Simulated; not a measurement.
Nb on the As site in NbAs (I4_1md) (start: the As site; 72-site cell, 4×4×3 shifted sampling), Nb-rich (Δμ(As) = -1.39 eV, Δμ(Nb) = 0.00 eV; only phases computed here count, gases as isolated molecules at 0 K). Level of theory: PBE, PAW (plane waves to 420 eV). In charge state 0 (not spin-polarised) the formation energy is 2.64 eV, with the Nb atom relaxed to 0.8 Å off the ideal As site. The host wasn't quite at rest in this cell, which makes this energy less certain. The crystal has 2.82 × 10^22 As sites per cm³.

Task: Estimate the equilibrium concentration at 1300 K in the dilute limit, leaving out vibrational entropy and degeneracy.

Result: kT = 0.1120 eV; c = N exp(−E_f / kT) = 2.82 × 10^22 × exp(−23.6) ≈ 2 × 10^12 cm^-3. An error of 0.2 eV in E_f moves this by a factor of 6.
